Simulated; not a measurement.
Start of a relaxation of (PbZrO3)4/(LaScO3)4 cubic perovskite (001) superlattice on PbZrO3 (PbZrO3 and LaScO3 held in this type, which need not be the stable form; untilted, as the cell's symmetry holds it, where a distortion can lie lower):

```xyz
40
Lattice="4.1864 0.0000 0.0000 0.0000 4.1864 0.0000 0.0000 0.0000 32.6777" Properties=species:S:1:pos:R:3 pbc="T T T"
Pb     0.0000     0.0000     0.0000
O      2.0932     2.0932     0.0000
Zr     2.0932     2.0932     2.0932
O      2.0932     0.0000     2.0932
O      0.0000     2.0932     2.0932
Pb     0.0000     0.0000     4.1864
O      2.0932     2.0932     4.1864
Zr     2.0932     2.0932     6.2796
O      2.0932     0.0000     6.2796
O      0.0000     2.0932     6.2796
Pb     0.0000     0.0000     8.3727
O      2.0932     2.0932     8.3727
Zr     2.0932     2.0932    10.4659
O      2.0932     0.0000    10.4659
O      0.0000     2.0932    10.4659
Pb     0.0000     0.0000    12.5591
O      2.0932     2.0932    12.5591
Zr     2.0932     2.0932    14.6523
O      2.0932     0.0000    14.6523
O      0.0000     2.0932    14.6523
La     0.0000     0.0000    16.6947
O      2.0932     2.0932    16.6947
Sc     2.0932     2.0932    18.6862
O      2.0932     0.0000    18.6862
O      0.0000     2.0932    18.6862
La     0.0000     0.0000    20.6777
O      2.0932     2.0932    20.6777
Sc     2.0932     2.0932    22.6692
O      2.0932     0.0000    22.6692
O      0.0000     2.0932    22.6692
La     0.0000     0.0000    24.6607
O      2.0932     2.0932    24.6607
Sc     2.0932     2.0932    26.6523
O      2.0932     0.0000    26.6523
O      0.0000     2.0932    26.6523
La     0.0000     0.0000    28.6438
O      2.0932     2.0932    28.6438
Sc     2.0932     2.0932    30.6353
O      2.0932     0.0000    30.6353
O      0.0000     2.0932    30.6353
```

Calculation: PBE (plane waves to 420 eV, PAW). Spin–orbit coupling is left out. Its k-point mesh 9×9×1, Fermi–Dirac width 0.05 eV.

Held fixed: cell quantities a, b, angles; free forces relaxed under 0.02 eV/Å.

### Question
What does it relax into, and how much energy is released?

### Answer
The energy falls by 3.104 eV, and the end has space group P4mm, which the start had and the run cannot lower.

```xyz
40
Lattice="4.1864 0.0000 0.0000 0.0000 4.1864 0.0000 0.0000 0.0000 34.0290" Properties=species:S:1:pos:R:3 pbc="T T T"
Pb     0.0000     0.0000     0.5946
O      2.0932     2.0932     0.2016
Zr     2.0932     2.0932     2.3674
O      2.0932     0.0000     2.1893
O      0.0000     2.0932     2.1893
Pb     0.0000     0.0000     4.7864
O      2.0932     2.0932     4.4225
Zr     2.0932     2.0932     6.6014
O      2.0932     0.0000     6.4074
O      0.0000     2.0932     6.4074
Pb     0.0000     0.0000     9.0078
O      2.0932     2.0932     8.6495
Zr     2.0932     2.0932    10.8311
O      2.0932     0.0000    10.6352
O      0.0000     2.0932    10.6352
Pb     0.0000     0.0000    13.2442
O      2.0932     2.0932    12.8764
Zr     2.0932     2.0932    15.0823
O      2.0932     0.0000    14.9134
O      0.0000     2.0932    14.9134
La     0.0000     0.0000    17.6606
O      2.0932     2.0932    17.0751
Sc     2.0932     2.0932    19.3810
O      2.0932     0.0000    18.9747
O      0.0000     2.0932    18.9747
La     0.0000     0.0000    21.9843
O      2.0932     2.0932    21.3351
Sc     2.0932     2.0932    23.6709
O      2.0932     0.0000    23.2836
O      0.0000     2.0932    23.2836
La     0.0000     0.0000    26.2760
O      2.0932     2.0932    25.6253
Sc     2.0932     2.0932    27.9625
O      2.0932     0.0000    27.5751
O      0.0000     2.0932    27.5751
La     0.0000     0.0000    30.5560
O      2.0932     2.0932    29.9163
Sc     2.0932     2.0932    32.2302
O      2.0932     0.0000    31.8330
O      0.0000     2.0932    31.8330
```
